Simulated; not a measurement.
MgS, response to strain

Start from MgS in the rock salt structure (space group Fm-3m, No. 225; a = 5.230 Å). Axes: x, y, z lie along the cube axes.

Strains are applied to the cell and any free atomic positions relax; under biaxial strain the out-of-plane vector relaxes too.

Levels (PAW): PBE (420 eV, no spin-orbit coupling); PBEsol (420 eV, spin-orbit coupling left out).

The base cell above is that of PBE; each level relaxes its own structures.

```json
[
 {"case": "biaxial strain −4.53 %, plane normal [001], relaxed out of plane", "shift of the gap caused by the change, PBE": "-0.13 eV", "shift of the gap caused by the change, PBEsol": "-0.13 eV"},
 {"case": "biaxial strain +2.37 %, plane normal [110], relaxed out of plane", "shift of the gap caused by the change, PBE": "-0.24 eV", "shift of the gap caused by the change, PBEsol": "-0.24 eV"},
 {"case": "isotropic strain −0.69 %", "shift of the gap caused by the change, PBE": "+0.04 eV", "shift of the gap caused by the change, PBEsol": "+0.04 eV"},
 {"case": "uniaxial strain ε_yy = −4.26 %", "shift of the gap caused by the change, PBE": "-0.10 eV", "shift of the gap caused by the change, PBEsol": "-0.12 eV"}
]
```

The two levels differ by at most about 0.02 eV. They put the cases in the same order.

A biaxial case was relaxed in a doubled cell and then solved in the primitive one. Stability against distortions was not tested. The base started in P3_121 and relaxed to Fm-3m at this level.
